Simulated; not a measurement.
The parent structure is RbBr in the rock salt structure (space group Fm-3m, No. 225; a = 7.018 Å). Axes: x, y, z lie along the cube axes.

All numbers come from DFT with PBE, PAW potentials and a 420 eV plane-wave cutoff, no spin-orbit coupling.

Before the change:

- Valley order = Γ 4.19 eV; X along ⟨100⟩ 5.67 eV

The change: compressive biaxial strain of 1.25 % in the plane normal to [111], as in epitaxy on a mismatched substrate; the out-of-plane cell vector and the atoms relax.

Task: Predict the new out-of-plane strain and valley order.

Result: The out-of-plane strain is +1.29 %; the valley order (the lowest conduction-band minima on the path, energy above the VBM, named in the base's zone) changes from Γ 4.19 eV; X along ⟨100⟩ 5.67 eV to Γ 4.20 eV; X along [010] 5.65 eV.

The levels and masses belong to the bands next to the band gap. No phonon test of stability was made.
